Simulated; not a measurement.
# Response to strain in MgSe

The parent structure is MgSe in the rock salt structure (space group Fm-3m, No. 225; a = 5.472 Å). Axes: x, y, z lie along the cube axes.

Strains are applied to the cell and any free atomic positions relax; under biaxial strain the out-of-plane vector relaxes too.

The values are results of DFT with r2SCAN, PAW potentials and a 500 eV plane-wave cutoff, no spin-orbit coupling, not measurements.

Notes on the quantities. energy relative to the base: free energy F.

```json
[
 {"variant": "base", "band gap": "2.48 eV", "shortest interatomic distance": "2.736 Å", "energy relative to the base": "0 meV/atom"},
 {"variant": "biaxial strain +4.98 %, plane normal [001], relaxed out of plane", "band gap": "2.09 eV", "shortest interatomic distance": "2.663 Å", "energy relative to the base": "+36 meV/atom"},
 {"variant": "biaxial strain −4.10 %, plane normal [111], relaxed out of plane", "band gap": "2.28 eV", "shortest interatomic distance": "2.682 Å", "energy relative to the base": "+35 meV/atom"},
 {"variant": "biaxial strain +2.17 %, plane normal [111], relaxed out of plane", "band gap": "2.21 eV", "shortest interatomic distance": "2.766 Å", "energy relative to the base": "+8.5 meV/atom"},
 {"variant": "isotropic strain −4.33 %", "band gap": "2.70 eV", "shortest interatomic distance": "2.618 Å", "energy relative to the base": "+82 meV/atom"},
 {"variant": "isotropic strain −1.32 %", "band gap": "2.55 eV", "shortest interatomic distance": "2.700 Å", "energy relative to the base": "+6.9 meV/atom"},
 {"variant": "isotropic strain +5.85 %", "band gap": "2.17 eV", "shortest interatomic distance": "2.896 Å", "energy relative to the base": "+110 meV/atom"},
 {"variant": "uniaxial strain ε_yy = +3.05 %", "band gap": "[?]", "shortest interatomic distance": "2.736 Å", "energy relative to the base": "[?]"},
 {"variant": "uniaxial strain ε_zz = +0.85 %", "band gap": "2.42 eV", "shortest interatomic distance": "2.736 Å", "energy relative to the base": "+0.6 meV/atom"},
 {"variant": "tensor shear ε_yz = −3.66 %", "band gap": "1.94 eV", "shortest interatomic distance": "2.736 Å", "energy relative to the base": "+17 meV/atom"}
]
```

**Question.** Some entries are withheld; estimate them.

**Answer.** 
- uniaxial strain ε_yy = +3.05 %, band gap: 2.29 eV
- uniaxial strain ε_yy = +3.05 %, energy relative to the base: +6.6 meV/atom

Stability against distortions was not tested.
